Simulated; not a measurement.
Response to strain in PtTe2

Consider PtTe2 (space group P-3m1, No. 164; layered; relaxed with 0.1 eV smearing).

```
PtTe2
1.0
    4.00901     0.00000     0.00000
   -2.00450     3.47190     0.00000
    0.00000     0.00000     4.96000
Te Pt
2 1
Cartesian
  0.00000   2.31460   1.34128
  2.00450   1.15730   3.61872
  0.00000   0.00000   0.00000
```

Cartesian axes are those of the cell as printed.

Strains are applied to the cell and any free atomic positions relax.

Level of theory: DFT with PBEsol-D3(BJ), PAW potentials and a 420 eV plane-wave cutoff, without spin-orbit coupling.

Notes on the quantities. energy relative to the base: free energy F; pressure: mean of the normal stresses, compression positive.

| change | energy relative to the base | volume per atom | pressure |
|---|---|---|---|
| base | 0 meV/atom | 23.01 Å³ | 0.0 GPa |
| uniaxial strain ε_xx = −1.50 % | +3.1 meV/atom | 22.67 Å³ | 1.6 GPa |
| uniaxial strain ε_xx = −1.00 % | +1.4 meV/atom | 22.78 Å³ | 1.1 GPa |
| uniaxial strain ε_xx = −0.50 % | +0.3 meV/atom | 22.90 Å³ | ___ |
| uniaxial strain ε_xx = +0.50 % | +0.3 meV/atom | 23.13 Å³ | -0.5 GPa |
| uniaxial strain ε_xx = +1.00 % | +1.3 meV/atom | 23.24 Å³ | -1.0 GPa |
| uniaxial strain ε_xx = +1.50 % | +3.0 meV/atom | 23.36 Å³ | -1.5 GPa |

Problem. What belongs in the blanks?

Solution. 
- uniaxial strain ε_xx = −0.50 %, pressure: 0.5 GPa

Whether these cells are dynamically stable was not tested. All final runs are without spin polarisation.
